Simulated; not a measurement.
O on the 1x1 (111) surface of rock-salt TiN (cut with top plane Ti), one in a 1x1 cell, started at the site 'hollow Ti-Ti-Ti over Ti at depth 2.3 Å'

Host crystal: rock-salt TiN, a metal or without a clear band gap (PBE).

These are PBE (plane waves to 420 eV, PAW) values and carry that method's errors.

Model: 8-atom slab, 7.2 Å thick at the start under the adsorbate (thin: gaps and levels are the slab's own), 10x10x1 mesh, Fermi-Dirac 0.1 eV, dipole correction, 3 atoms held, the rest relaxed; symmetry of the start imposed; no spin, no spin-orbit, no U, no dispersion correction. At the end it is bonded to 3 Ti. In PBE it is, or lies within 0.03 eV of, the lowest of the starts that converged.

The adsorption energy against ½ O2(g) is -5.07 eV and the work function of the top face is 5.72 eV. The change of the work function is 1.08 eV, the change of the step from the bottom to the top vacuum level, against the clean slab is 1.09 eV and the energy released by relaxation is 2.17 eV. The height of the binding atom over the mean of the host atoms within 0.3 Å of the top one comes out as 0.939 Å. The nearest host atoms of the binding atom is Ti at 1.97 Å, N at 2.80 Å, Ti at 3.42 Å. The largest move of a host atom is 0.12 Å and the cost comes out as about 30 core-seconds (a rough figure).

A negative adsorption energy means that the adsorbate is more stable on the surface than in its reference.
